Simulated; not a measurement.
A structure of HfO4Si (zircon start, 24-atom cell) (held in this type by symmetry, stable or not) off equilibrium:

```yaml
crystal:
  lattice:
    - [0.00000, 0.00000, -5.96449]
    - [0.00000, 6.55340, 0.00000]
    - [6.55340, 0.00000, 0.00000]
  atoms:
    - { symbol: Hf, position: [0.00000, 0.00000, 0.00000] }
    - { symbol: Hf, position: [0.50000, 0.50000, 0.50000] }
    - { symbol: Hf, position: [0.75000, 0.50000, 0.00000] }
    - { symbol: Hf, position: [0.25000, 0.00000, 0.50000] }
    - { symbol: Si, position: [0.75000, 0.00000, 0.50000] }
    - { symbol: Si, position: [0.25000, 0.50000, 0.00000] }
    - { symbol: Si, position: [0.50000, 0.00000, 0.00000] }
    - { symbol: Si, position: [0.00000, 0.50000, 0.50000] }
    - { symbol: O, position: [0.18080, 0.31489, 0.50000] }
    - { symbol: O, position: [0.68080, 0.81489, 0.00000] }
    - { symbol: O, position: [0.93080, 0.00000, 0.68511] }
    - { symbol: O, position: [0.43080, 0.50000, 0.18511] }
    - { symbol: O, position: [0.68080, 0.18511, 0.00000] }
    - { symbol: O, position: [0.18080, 0.68511, 0.50000] }
    - { symbol: O, position: [0.93080, 0.00000, 0.31489] }
    - { symbol: O, position: [0.43080, 0.50000, 0.81489] }
    - { symbol: O, position: [0.56920, 0.18511, 0.50000] }
    - { symbol: O, position: [0.06920, 0.68511, 0.00000] }
    - { symbol: O, position: [0.31920, 0.00000, 0.18511] }
    - { symbol: O, position: [0.81920, 0.50000, 0.68511] }
    - { symbol: O, position: [0.56920, 0.81489, 0.50000] }
    - { symbol: O, position: [0.06920, 0.31489, 0.00000] }
    - { symbol: O, position: [0.81920, 0.50000, 0.31489] }
    - { symbol: O, position: [0.31920, 0.00000, 0.81489] }
```

These are PBE (plane waves to 420 eV, PAW) values and carry that method's errors. Scalar-relativistic, without spin–orbit coupling. Its k-point mesh 4×4×4, Fermi–Dirac width 0.01 eV.

Task: What forces act on the atoms (eV/Å, in the order given), and what is the pressure?

Result: 
```tsv
atom	Fx	Fy	Fz
Hf1	0.000	0.000	0.000
Hf2	0.000	0.000	0.000
Hf3	0.000	0.000	0.000
Hf4	0.000	0.000	0.000
Si5	0.000	0.000	0.000
Si6	0.000	0.000	0.000
Si7	0.000	0.000	0.000
Si8	0.000	0.000	0.000
O9	0.000	-0.076	-0.022
O10	0.000	-0.076	-0.022
O11	0.076	0.000	-0.022
O12	0.076	0.000	-0.022
O13	0.000	0.076	-0.022
O14	0.000	0.076	-0.022
O15	-0.076	0.000	-0.022
O16	-0.076	0.000	-0.022
O17	0.000	0.076	0.022
O18	0.000	0.076	0.022
O19	0.076	0.000	0.022
O20	0.076	0.000	0.022
O21	0.000	-0.076	0.022
O22	0.000	-0.076	0.022
O23	-0.076	0.000	0.022
O24	-0.076	0.000	0.022
```

Pressure: 8.46 GPa.
